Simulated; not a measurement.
Take BN in the h-BN type structure (space group P6_3/mmc, No. 194; a = 2.500 Å, c = 6.412 Å; layered, stacked along the Cartesian z axis) as the base.

Perturbation: cell and atoms relaxed at a pressure of 1.8 GPa.

Levels (PAW): PBEsol-D3(BJ) (420 eV, no spin-orbit coupling); r2SCAN (500 eV, no spin-orbit coupling).

The geometry is relaxed with PBEsol-D3(BJ).

| Item | Value |
|---|---|
| PBEsol-D3(BJ) lowest conduction level above the VBM at special points | M 4.00 eV; H 4.48 eV; L 4.55 eV; K 4.93 eV |
| PBEsol-D3(BJ) smallest direct gap | 4.35 eV |
| PBEsol-D3(BJ) width of the top valence band | 3.54 eV |

### Question
What does r2SCAN give at this geometry for the lowest conduction level above the VBM at special points, smallest direct gap and width of the top valence band?

### Answer
The lowest conduction level above the VBM at special points goes from M 4.00 eV; H 4.48 eV; L 4.55 eV; K 4.93 eV to M 4.69 eV; H 5.20 eV; L 5.23 eV; K 5.65 eV; the smallest direct gap grows by 0.69 eV (4.35 eV → 5.04 eV); the width of the top valence band goes up by 0.08 eV to 3.62 eV.

Single points use the geometry relaxed with PBEsol-D3(BJ). Their cutoffs differ, which shifts pressures a little. Load acts through the strain it causes; cell and atoms are relaxed under it. Whether these cells are dynamically stable was not tested. No dispersion term is included in some or all runs, though the crystal is layered or molecular.
